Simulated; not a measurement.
## Several settings converged on Be (P-3m1, 2 atoms in the cell)

```xyz
2
Lattice="1.1393 -1.9733 0.0000 1.1393 1.9733 0.0000 0.0000 0.0000 3.5621" Properties=species:S:1:pos:R:3 pbc="T T T"
Be     1.1393     0.6578     0.9405
Be     1.1393    -0.6578     2.6716
```

Base method: PBE (plane waves, PAW).

Base settings: basis.ecutwfc = 420 eV; kpoints.mp_grid.grid = 16 16 9; hamiltonian.xc = pbe; hamiltonian.pseudopotentials = {kind: paw} (the program's default PAW files); scf.occupations.method = fermi_dirac; scf.occupations.width = 0.1 eV.

The count of work is k-points × plane waves × bands × iterations; it is no time. 

**The width of Fermi-Dirac smearing**

In this ladder: kpoints.mp_grid.grid = 26 26 15.

Narrow widths need finer meshes than wide ones, so the last steps can hold mesh noise.

Only quantities that move along the ladder and can be compared are tabulated; pressure and forces are left out, as mesh noise rules them at narrow widths.

```tsv
scf.occupations.width	free energy less the last step's (meV/atom)	energy extrapolated to zero width less the last step's (meV/atom)
1 eV	-242.52	63.35
0.5 eV	-38.75	13.15
0.3 eV	-9.65	2.69
0.2 eV	-3.07	0.76
0.1 eV	0.00	0.00
```

Widest scf.occupations.width that holds the energy extrapolated to zero width within 2 meV/atom of the last step, with all finer ones: 0.2 eV; the step before is off by 2.7 meV/atom.

Widest scf.occupations.width that holds the free energy within 5 meV/atom: not settled: the last two steps still differ by 3.1 meV/atom, over half the tolerance, so the ladder does not show it.

**The width of Methfessel-Paxton smearing**

In this ladder: kpoints.mp_grid.grid = 26 26 15; scf.occupations.method = methfessel_paxton.

Narrow widths need finer meshes than wide ones, so the last steps can hold mesh noise.

Only quantities that move along the ladder and can be compared are tabulated; pressure and forces are left out, as mesh noise rules them at narrow widths.

```csv
scf.occupations.width,free energy less the last step's (meV/atom)
1 eV,5.49
0.5 eV,0.80
0.3 eV,0.22
0.2 eV,0.05
0.1 eV,-0.01
0.05 eV,0.00
```

Widest scf.occupations.width that holds the free energy within 2 meV/atom of the last step, with all finer ones: 0.5 eV; the step before is off by 5.5 meV/atom.

**The mesh under tetrahedron occupations**

In this ladder: scf.occupations.method = tetrahedron; scf.occupations.width = default.

Only quantities that move along the ladder and can be compared are tabulated.

```tsv
kpoints.mp_grid.grid	free energy less the last step's (meV/atom)	pressure (GPa)	largest difference of a force vector from the last step's (eV/Å)	count of work / last
7 7 4	53.74	-0.68	0.013	0.0097
8 8 5	10.76	-1.18	0.005	0.014
10 10 6	12.14	-1.12	0.003	0.015
13 13 7	2.31	-1.24	0.008	0.044
16 16 9	-0.19	-1.24	0.004	0.081
20 20 11	0.43	-1.22	0.000	0.15
25 25 14	0.07	-1.23	0.001	0.29
31 31 17	0.09	-1.22	0.000	0.52
38 38 22	0.00	-1.23	0.000	1.0
```

Coarsest kpoints.mp_grid.grid that holds the forces within 0.01 eV/Å of the last step, with all finer ones: 8 8 5, at 0.014 of the last step's count of work; the step before is off by 0.013 eV/Å.

Coarsest kpoints.mp_grid.grid that holds the pressure within 0.2 GPa of the last step, with all finer ones: 8 8 5, at 0.014 of the last step's count of work; the step before is off by 0.54 GPa.

Coarsest kpoints.mp_grid.grid that holds the free energy within 2 meV/atom of the last step, with all finer ones: 16 16 9, at 0.081 of the last step's count of work; the step before is off by 2.3 meV/atom.

On the base run: the starting cell has typed, rounded lattice constants, without a prior relaxation at this level. Its lattice was rescaled by up to half a per cent. One atom was moved a little off its site on purpose. The program's pressure includes its estimate of the finite-basis (Pulay) stress.

Left out of this page: 4 runs of the series outside the window shown, repeating another row's setting, or not comparable.

Keys are those of the program.
